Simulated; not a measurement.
```xyz
45
Lattice="4.1504 0.0000 0.0000 0.0000 4.1504 0.0000 0.0000 0.0000 38.0684" Properties=species:S:1:pos:R:3 pbc="T T T"
Sr     0.0000     0.0000     0.4039
O      2.0752     2.0752     0.0700
Hf     2.0752     2.0752     2.2337
O      2.0752     0.0000     2.0914
O      0.0000     2.0752     2.0914
Sr     0.0000     0.0000     4.5377
O      2.0752     2.0752     4.2601
Hf     2.0752     2.0752     6.4331
O      2.0752     0.0000     6.2789
O      0.0000     2.0752     6.2789
La     0.0000     0.0000     8.9182
O      2.0752     2.0752     8.4363
Sc     2.0752     2.0752    10.6698
O      2.0752     0.0000    10.3164
O      0.0000     2.0752    10.3164
La     0.0000     0.0000    13.1988
O      2.0752     2.0752    12.6566
Sc     2.0752     2.0752    14.9104
O      2.0752     0.0000    14.5779
O      0.0000     2.0752    14.5779
La     0.0000     0.0000    17.4467
O      2.0752     2.0752    16.9002
Sc     2.0752     2.0752    19.1557
O      2.0752     0.0000    18.8244
O      0.0000     2.0752    18.8244
La     0.0000     0.0000    21.6915
O      2.0752     2.0752    21.1455
Sc     2.0752     2.0752    23.4011
O      2.0752     0.0000    23.0697
O      0.0000     2.0752    23.0697
La     0.0000     0.0000    25.9370
O      2.0752     2.0752    25.3907
Sc     2.0752     2.0752    27.6464
O      2.0752     0.0000    27.3150
O      0.0000     2.0752    27.3150
La     0.0000     0.0000    30.1814
O      2.0752     2.0752    29.6361
Sc     2.0752     2.0752    31.8924
O      2.0752     0.0000    31.5603
O      0.0000     2.0752    31.5603
La     0.0000     0.0000    34.4218
O      2.0752     2.0752    33.8811
Sc     2.0752     2.0752    36.1357
O      2.0752     0.0000    35.7997
O      0.0000     2.0752    35.7997
```

Computed with PBE (plane waves to 420 eV, PAW). Spin–orbit coupling is left out. Its k-point mesh 9×9×1, Fermi–Dirac width 0.05 eV.

Task: This cell holds two materials in layers. Name them, and give the strain, in plane and along the normal, that the bulk of the one not setting the in-plane lattice takes when held on it without polar shifts.

Result: A (001) superlattice of 2 unit cells of SrHfO3 and 7 of LaScO3 (both in the cubic perovskite type), in-plane lattice that of SrHfO3; the cell holds Sr2O27Hf2La7Sc7 (SrHfO3 and LaScO3 held in this type, which need not be the stable form; untilted, as the cell's symmetry holds it, where a distortion can lie lower; ending in P4mm with a mean c/a of 1.02, so no longer cubic).
- strain of bulk LaScO3 held on this lattice without polar shifts, in plane and along the normal: +1.96 %, then -0.87 %
- the superlattice itself has relaxed to a polar state: Sc and O are shifted apart along the normal, and the LaScO3 layers are stretched that way, not shortened as in the non-polar bulk
